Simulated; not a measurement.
cubic perovskite CsPbBr3, (001) cell, strained to CsSnBr3 +2.0% (CsPbBr3 held in this type, which need not be the stable form; untilted and non-polar, as the cell's symmetry holds it, where a distortion can lie lower; held in plane at the lattice of CsSnBr3 strained by +2 %): strain +0.13 and +0.13 % in plane, -0.09 % along the normal after relaxing.

```yaml
crystal:
  lattice:
    - [6.00780, 0.00000, 0.00000]
    - [0.00000, 6.00780, 0.00000]
    - [0.00000, 0.00000, 5.99454]
  atoms:
    - { symbol: Cs, position: [0.00000, 0.00000, 0.00000] }
    - { symbol: Br, position: [0.50000, 0.50000, 0.00000] }
    - { symbol: Pb, position: [0.50000, 0.50000, 0.50000] }
    - { symbol: Br, position: [0.50000, 0.00000, 0.50000] }
    - { symbol: Br, position: [0.00000, 0.50000, 0.50000] }
```

Levels used, each named beside its values: PBE (plane waves to 420 eV, PAW); r2SCAN (plane waves to 500 eV, PAW); PBE with spin-orbit coupling (plane waves to 420 eV, PAW); HSE06 (plane waves to 420 eV, PAW); HSE06 with spin-orbit coupling (plane waves to 420 eV, PAW). Geometries and values that name no level are of the first. Values not marked SOC have no spin–orbit coupling. Its k-point mesh 5×5×5, Fermi–Dirac width 0.01 eV. HSE06 ran on meshes of its own (4×4×4, 3×3×3); its edges and gaps are taken over the mesh and over extra points off it, mostly where PBE has its edges.

All levels ran on one geometry.

```tsv
level	mesh	gap (eV)	valence edge over the mean potential (eV)	conduction edge (eV)
PBE	5×5×5	1.78	0.61	2.39
r2SCAN	5×5×5	2.16	0.35	2.51
HSE06	4×4×4	(withheld)	(withheld)	(withheld)
PBE+SOC	5×5×5	0.57	0.67	1.23
HSE06+SOC	3×3×3	(withheld)	(withheld)	(withheld)
```

Q: Complete the blanks.

A: 
- HSE06, gap (eV): 2.41
- HSE06, valence edge over the mean potential (eV): 0.17
- HSE06, conduction edge (eV): 2.58
- HSE06+SOC, gap (eV): 1.08
- HSE06+SOC, valence edge over the mean potential (eV): 0.28
- HSE06+SOC, conduction edge (eV): 1.36
